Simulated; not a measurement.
**A computed series for NaFeAs: pressure series**

The reference is NaFeAs (space group P4/nmm, No. 129; a = 3.862 Å, c = 6.856 Å; non-magnetic; a cell from a computed database, its experimental status unchecked).

Cell and atoms are relaxed at each pressure.

The values are results of PBEsol, no spin-orbit coupling, not measurements.

Two rows of this table had their results exchanged by mistake.

```json
[
 {"pressure": "pressure −2 GPa", "volume per atom (Å³)": "18.32", "shortest distance (Å)": "2.315", "band gap": "zero"},
 {"pressure": "pressure −1 GPa", "volume per atom (Å³)": "16.81", "shortest distance (Å)": "2.307", "band gap": "zero"},
 {"pressure": "pressure 0.3 GPa", "volume per atom (Å³)": "16.94", "shortest distance (Å)": "2.309", "band gap": "zero"},
 {"pressure": "pressure 0.7 GPa", "volume per atom (Å³)": "17.46", "shortest distance (Å)": "2.313", "band gap": "zero"},
 {"pressure": "pressure 1.5 GPa", "volume per atom (Å³)": "16.58", "shortest distance (Å)": "2.304", "band gap": "zero"},
 {"pressure": "pressure 3 GPa", "volume per atom (Å³)": "16.21", "shortest distance (Å)": "2.299", "band gap": "zero"},
 {"pressure": "pressure 5 GPa", "volume per atom (Å³)": "15.79", "shortest distance (Å)": "2.292", "band gap": "zero"},
 {"pressure": "pressure 7.5 GPa", "volume per atom (Å³)": "15.36", "shortest distance (Å)": "2.284", "band gap": "zero"},
 {"pressure": "pressure 10 GPa", "volume per atom (Å³)": "14.99", "shortest distance (Å)": "2.276", "band gap": "zero"}
]
```

Q: Which two?

A: The rows for pressure −1 GPa and pressure 0.7 GPa: the volume has to fall steadily with pressure, so 17.46 Å³ belongs to pressure −1 GPa and 16.81 Å³ to pressure 0.7 GPa.

Load acts through the strain it causes; cell and atoms are relaxed under it. Stability against distortions was not tested. Competing high-pressure phases were not computed. Starting moments died away, wholly or in part, for the base; another magnetic solution may exist. The final runs are not spin-polarised. NaFeAs has a high density of states at the Fermi level and may be magnetic at this level.
